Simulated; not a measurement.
Take AlP in the zinc blende structure (space group F-43m, No. 216; a = 5.508 Å) as the base. Axes: x, y, z lie along the cube axes.

Level of theory: PBE (plane waves to 420 eV, PAW, no spin-orbit coupling).

For the base:

| Item | Result |
|---|---|
| Band gap | 1.63 eV |

Now apply this change: the symmetric strain tensor [0.0004 -0.0083 -0.0059; -0.0083 -0.0080 -0.0040; -0.0059 -0.0040 -0.0025], atoms relaxed at fixed cell.

### Question
What does the calculation give for the stress, band gap and energy relative to the base after the change?

### Answer
The stress (xx, yy, zz, yz, xz, xy; compression positive) amounts to (0.62, 1.15, 0.80, 0.49, 0.71, 1.01) GPa; the band gap drops by 0.15 eV (1.63 eV → 1.48 eV); the energy increases by 2.6 meV/atom.

Stability against distortions was not tested.

The program is an electronic-structure code.
